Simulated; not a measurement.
Given:

End structure of the (113) surface of silicon, 1 pair of surface atoms bonded, Cl on both atoms of one pair (paired Si at depth 0.0 Å) alone (bottom of the slab: built like the top, H on every dangling bond, free):

```
CELL_PARAMETERS angstrom
      7.73575     0.00000     0.00000
      1.93394     6.41414     0.00000
      0.00000     0.00000    33.00000
ATOMIC_POSITIONS crystal
  Si 0.08956 0.00970 0.28917
  Si 0.40394 0.00416 0.28857
  Si 0.40161 0.35542 0.29778
  Si 0.91917 0.36258 0.29824
  Si 0.13543 0.46713 0.33644
  Si 0.63761 0.44317 0.33289
  Si 0.53904 0.80962 0.34629
  Si 0.05033 0.82684 0.34827
  Si 0.27587 0.90661 0.38734
  Si 0.76887 0.91064 0.38246
  Si 0.68073 0.27219 0.39635
  Si 0.18301 0.27337 0.39777
  Si 0.41102 0.36324 0.43480
  Si 0.90764 0.36267 0.43439
  Si 0.81728 0.72857 0.44588
  Si 0.31948 0.72405 0.44876
  Si 0.54545 0.81818 0.48466
  Si 0.04545 0.81818 0.48466
  Si 0.95455 0.18182 0.49715
  Si 0.45455 0.18182 0.49715
  Si 0.68340 0.27078 0.53564
  Si 0.18038 0.27566 0.53319
  Si 0.08703 0.63639 0.54738
  Si 0.59357 0.63602 0.54729
  Si 0.81588 0.72885 0.58654
  Si 0.31799 0.72792 0.58334
  Si 0.22343 0.09205 0.59447
  Si 0.73190 0.09187 0.59924
  Si 0.96232 0.18659 0.63610
  Si 0.44877 0.18104 0.63202
  Si 0.34876 0.53908 0.64609
  Si 0.88605 0.55201 0.65106
  Si 0.11089 0.62024 0.69380
  Si 0.58163 0.66341 0.66868
  Si 0.40777 0.99521 0.69058
  Si 0.09730 0.97922 0.69258
  H  0.04280 0.91543 0.25087
  H  0.49200 0.91304 0.24949
  H  0.37177 0.46786 0.25773
  H  0.89238 0.47617 0.25833
  Cl 0.49688 0.09257 0.74439
  Cl 0.98371 0.12704 0.74620
```

Slab: 42 atoms, 16.9 Å thick at the start with caps and adatoms; k 4x5x1, smearing 0.025 eV, dipole-corrected; 4 atoms held, the rest relaxed; no symmetry held; no spin, no spin-orbit, no U. In PBE it lies 0.01 eV a 1x1 cell over the lowest computed structure of the same composition (1 pair of surface atoms bonded, Cl on both atoms of one pair (paired Si at depth 0.0 Å) alone, spin-polarised start).

**Question.** What highest filled level below the top vacuum level does the program with PBE give?

**Answer.** 5.59 eV

**Question.** Predict the gap of the slab on its k-mesh from PBE.

**Answer.** 0.22 eV
